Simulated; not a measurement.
We consider chalcopyrite LiInTe2, described by PBE+SOC (plane waves, PAW).

Run with plane-wave cutoff 520 eV, 8×8×8 k mesh, Fermi–Dirac smearing 0.01 eV, PAW data made under PBE.

Computed points:

```
V (Å³/atom)  E − E_lowest (meV/atom)  P (GPa)
-----------  -----------------------  -------
32.766                          4.28    1.042
33.448                          1.03    0.493
34.131                          0.00    0.007
34.813                          0.94   -0.440
35.496                          3.66   -0.829
```

**Question.** What bulk modulus B0 and pressure derivative B′ does a third-order Birch–Murnaghan fit give?

**Answer.** V0 = 34.133 Å³/atom, B0 = 23.2 GPa, B′ = 4.6 (fit to the energies at full precision).

Shape and atoms are relaxed at each volume.

Note: the volume lies 7 % above that of the published cell; the bulk modulus comes from volumes at which shape and atoms were relaxed.

Computed values are for the static lattice.
